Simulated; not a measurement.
Consider the following.

End structure of OH on the 1x1 (100) surface of rock-salt MgO (cut with top plane Mg + O), one in a 2x2 cell, started at the site 'bridge Mg-O (span 2.1 Å)':

```xyz
34
Lattice="6.0155 0.0000 0.0000 0.0000 6.0155 0.0000 0.0000 0.0000 25.5000" Properties=species:S:1:pos:R:3 pbc="T T T"
Mg     1.5039     1.5039     9.5840
Mg     1.5039     4.5116     9.5840
Mg     4.5116     1.5039     9.5840
Mg     4.5116     4.5116     9.5840
O      0.0000     0.0000     9.5346
O      0.0000     3.0078     9.5346
O      3.0078     0.0000     9.5346
O      3.0078     3.0078     9.5346
Mg     0.0000     0.0000    11.6812
Mg     0.0000     3.0078    11.6812
Mg     3.0078     0.0000    11.6812
Mg     3.0078     3.0078    11.6812
O      1.5039     1.5039    11.6908
O      1.5039     4.5116    11.6908
O      4.5116     1.5039    11.6908
O      4.5116     4.5116    11.6908
Mg     1.4855     1.5039    13.7715
Mg     1.4877     4.5116    13.8453
Mg     4.5212     1.5036    13.8261
Mg     4.5441     4.5113    13.8258
O      0.0085     0.0023    13.8246
O      0.0085     3.0051    13.8247
O      3.0003    -0.0077    13.8038
O      3.0001     3.0152    13.8035
Mg    -0.0102     0.0150    16.0588
Mg    -0.0102     2.9898    16.0586
Mg     3.0588    -0.0359    15.8918
Mg     3.0583     3.0419    15.8914
O      1.6222     1.5031    15.8982
O      1.5259     4.5106    15.9973
O      4.4635     1.5031    15.8788
O      4.5307     4.5107    15.9889
O      0.3476     1.4980    17.6923
H      1.1360     1.4966    18.2636
```

Set-up: 34 atoms, 6.4 Å thick at the start under the adsorbate (thin: gaps and levels are the slab's own); mesh 3x3x1; 0.01 eV smearing; dipole correction on; 16 atoms held, the rest relaxed; no symmetry held; spin-polarised, ending with about 1.0 μB a cell; orders that need a larger cell were not tried, no spin-orbit, no U, no dispersion correction. At the end it is bonded to 2 Mg. In PBE it is, or lies within 0.03 eV of, the lowest of the starts that converged.

A negative adsorption energy means that the adsorbate is more stable on the surface than in its reference.

Q: Predict the adsorption energy against H2O(g) − ½ H2(g) from the program with PBE.

A: 1.95 eV

Q: Give the change of the step from the bottom to the top vacuum level, against the clean slab at the level PBE.

A: 0.13 eV
